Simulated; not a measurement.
F on the 1x1 (100) surface of rock-salt TiC (cut with top plane C + Ti), one in a 2x2 cell, energies for each (37.6 Å²). Energies are against ½ F2(g), without zero-point or thermal terms; each row is named by its start.

The numbers are results of PBE (plane waves to 420 eV, PAW), not measurements.

Model: 33-atom slab, 6.6 Å thick at the start under the adsorbate (thin: gaps and levels are the slab's own), 5x5x1 mesh, Fermi-Dirac 0.1 eV, dipole correction, 16 atoms held, the rest relaxed; each run with such symmetry as its start has; no spin, no spin-orbit, no U, no dispersion correction.

A negative adsorption energy means that the adsorbate is more stable on the surface than in its reference. Heights count from the host atoms within 0.3 Å of the top one.

| starting site | E_ads (eV) | height (Å) | nearest host atom (Å) | bonded to | Δ work function (eV) | lateral drift (Å) |
|---|---|---|---|---|---|---|
| top C | -1.61 | 1.69 | C 1.50 | C | 0.32 | 0.0 |
| top Ti | -2.83 | 1.99 | Ti 1.81 | Ti | 1.68 | 0.0 |
| hollow C-C-Ti-Ti | -2.28 | 1.63 | Ti 2.16 | 2 Ti | 0.98 | 0.0 |
| bridge C-Ti (span 2.2 Å) | -2.83 | 1.99 | Ti 1.81 | Ti | 1.68 | 1.1 |
